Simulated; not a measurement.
Consider ZnSe in the zinc blende structure (space group F-43m, No. 216; a = 5.633 Å). Axes: x, y, z lie along the cube axes.

The values are results of PBEsol, scalar-relativistic without spin-orbit coupling, not measurements.

Before the change:

Electron mass: 0.091 mₑ (at Γ)
Valence-band top at Γ: 0.00, 0.00, 0.00 eV

One thing is altered: a pure shear with ε_xy = ε_yx = 0.0086; the atoms relax in the strained cell.

Q: What does the calculation give for the electron mass and valence-band top at Γ after the change?

A: The electron mass is still 0.091 mₑ (at Γ); the valence-band top at Γ (three highest levels, from the VBM) changes from 0.00, 0.00, 0.00 eV to 0.00, -0.05, -0.10 eV.

The levels and masses belong to the bands next to the band gap. Effective masses come from finite differences of ±0.01 Å⁻¹. No phonon test of stability was made.
